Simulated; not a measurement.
Antifluorite Li2S

The numbers are results of PBE (PAW), not measurements.

Settings: plane-wave cutoff 520 eV, 12×12×12 k mesh, perturbation theory, force constants from a 4×4×4 q mesh, scalar-relativistic PAW data made under PBE.

Cell: relaxed at this level.

```json
{
  "zero_point_energy": "0.054 eV/atom"
}
```

The program is a quantum-chemistry and plane-wave code.
